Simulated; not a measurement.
By hand: formation energy of CuP4 (P2_1/c) from the elements

Consider the formation energy of CuP4 (P2_1/c) from the elements. Reaction: 4 P (black phosphorus) + Cu (fcc) → CuP4 (P2_1/c). Negative: the products are lower in energy. The value is per atom of the solid.

CuP4 (P2_1/c), 10 atoms in the cell; this is a structure built by hand that this text hasn't matched to a measured one; spin state with PBE: run without spin. The cell is monoclinic but nearly rectangular, with edges of 4.5843 Å, 10.1978 Å and 3.2185 Å.

Method: PAW, neutral cells at 0 K with nuclei at rest, on structures from PBE+D3(BJ). The program runs with its default PAW set. Other levels take these structures. The lattices are those relaxed with PBE+D3(BJ), so at other levels the solids can be strained. A dispersion term (D3(BJ), or D4 for r2SCAN) was computed beside these levels and is taken off wherever the name lacks it.

Total energies of the cells in eV, at zero smearing width. They compare only within one column; the weights balance every element.

```
cell                  atoms  weight        r2SCAN
--------------------  -----  ------  ------------
CuP4 (P2_1/c)            10      +1  -19335.16771
P (black phosphorus)      4      −2   -3036.47913
Cu (fcc)                  1      −2   -6631.23756
```

r2SCAN: (-19335.16771) − 2 × (-3036.47913) − 2 × (-6631.23756) = 0.266 eV; dividing by 10 atoms gives 0.03 eV/atom.

What follows from the r2SCAN value: A formula unit of CuP4 has 5 atoms, so it forms with 0.0266 × 5 = 0.133 eV, or 12.8 kJ/mol at 96.485 kJ/mol per eV.
